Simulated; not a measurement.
# Effect of pressure 9 GPa on ZnInGaO4

Take ZnInGaO4 (space group R3m, No. 160; a = 3.3560 Å, c = 26.1140 Å (hexagonal axes)) as the base. This is an ordered model with Zn and Ga in separate layers; in the real crystal they share their sites at random.

It is then changed as follows: a hydrostatic pressure of 9 GPa.

The values are results of DFT with PBE, PAW potentials and a 420 eV plane-wave cutoff, without spin-orbit coupling, earlier PAW set, not measurements. Settings: 11×11×11 k-points, 0.05 eV Fermi–Dirac smearing.

| quantity | base | changed | shift |
|---|---|---|---|
| volume per atom | 12.13 Å³ | 11.52 Å³ | -0.61 Å³ |
| density | 6.14 g/cm³ | 6.47 g/cm³ | +0.33 g/cm³ |
| lattice parameter a | 335.6 pm | 330.0 pm | -5.6 pm |
| c/a ratio | 7.781 | 7.772 | -0.009 |
| enthalpy H = E + PV relative to the base's energy | – | +0.66 eV/atom | – |
| band gap | 1.11 eV | 1.32 eV | +0.203 eV |
| gap character | direct at Γ | direct at Γ | – |
| mean gap deformation potential ΔEg/Δln V | – | -3.9 eV | – |
| valence-band top at Γ (three highest levels, from the VBM) | 0.00, 0.00, -0.48 eV | 0.00, 0.00, -0.58 eV | – |

Cost of the whole job for the changed cell (relaxation, final SCF and bands): about 10 core-minutes (a rough figure).

Load acts through the strain it causes; cell and atoms are relaxed under it. No phonon test of stability was made. No other phases were tried under pressure.
